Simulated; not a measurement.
# Step by step: formation energy of the neutral As_i + V_As in GaAs (zinc blende, F-43m)

This concerns the formation energy of the neutral As_i + V_As in GaAs (zinc blende, F-43m). Reaction: 32 GaAs (zinc blende) → cell A.

A: a supercell of 64 sites of GaAs (zinc blende, F-43m) with one empty As site amid 4 Ga; As off the lattice sites (3 As at 2.57 Å and 4 Ga at 2.68–3.03 Å); the closest two of these centres are 4.3 Å apart; spin state with PBE: run without spin.

The program with PAW potentials; structures come from PBE relaxations, nuclei static, no net charge. The program runs with its default PAW set. Larger cells are relaxed from a start prepared with the learned potential CHGNet till forces fall under 0.03 eV/Å, which some starts already meet. A dispersion term (D3(BJ), or D4 for r2SCAN) was computed beside these levels and is taken off wherever the name lacks it. Space groups of crystals are read within 0.01 Å. Mesh and cell size may move defect energies by 0.1 eV or more. Cell A has symmetry R3m within 0.02 Å and got no random move, so less symmetric positions, which may lie lower, weren't tried.

Total energies of the cells in eV, at zero smearing width. They compare only within one column; the weights balance every element.

```json
[
 {"cell": "A: GaAs:As_i + V_As", "atoms": "64", "weight": "+1", "PBE": "-276468.77498"},
 {"cell": "GaAs (zinc blende)", "atoms": "64", "weight": "−1", "PBE": "-276475.32656"}
]
```

PBE: (-276468.77498) − (-276475.32656) = 6.552 eV.
